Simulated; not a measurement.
Starting structure for a constructed model of the (100) surface of bcc Fe, ferromagnetic, a pseudomorphic layer of Cr in the host's stacking (bottom of the slab: a bare face, its two planes held).

```yaml
crystal:
  lattice:
    - [2.83070, 0.00000, 0.00000]
    - [0.00000, 2.83070, 0.00000]
    - [0.00000, 0.00000, 25.50000]
  atoms:
    - { symbol: Fe, position: [0.50000, 0.50000, 0.32201] }
    - { symbol: Fe, position: [0.00000, 0.00000, 0.37752] }
    - { symbol: Fe, position: [0.50000, 0.50000, 0.43302] }
    - { symbol: Fe, position: [0.00000, 0.00000, 0.48852] }
    - { symbol: Fe, position: [0.50000, 0.50000, 0.54403] }
    - { symbol: Fe, position: [0.00000, 0.00000, 0.59953] }
    - { symbol: Cr, position: [0.50000, 0.50000, 0.67799] }
```

Calculation: PBE (plane waves to 420 eV, PAW).

Model: 7-atom slab, 9.1 Å thick at the start (thin: gaps and levels are the slab's own), 13x13x1 mesh, Fermi-Dirac 0.1 eV, dipole correction, 2 atoms held, the rest relaxed; start symmetry kept, larger cells not searched; spin-polarised, no spin-orbit, no U. Held atoms (counted from 1): 1, 2.

Which atoms move most when this structure relaxes, how far, and what energy is gained?

the energy falls by 0.60 eV; each Cr atom sinks into the fourfold hollow and bonds to the four Fe atoms of the plane below. The run ends with a moment of 11.1 μB a cell, with the Cr moment opposite to those of Fe. It is one candidate, not shown to be the stable structure of the face. Moves over a fifth of the largest (Å, atoms counted from 1):

```tsv
atom	Δx	Δy	Δz
Cr7	0.00	0.00	-0.58
```

Path of the relaxation:

| step | E − E_final (eV) | largest force component (eV/Å) |
|---|---|---|
| 1 | 0.604 | 1.373 |
| 2 | 0.261 | 1.094 |
| 3 | 0.036 | 0.440 |
| 4 | 0.000 | 0.039 |
| 5 | 0.000 | 0.006 |
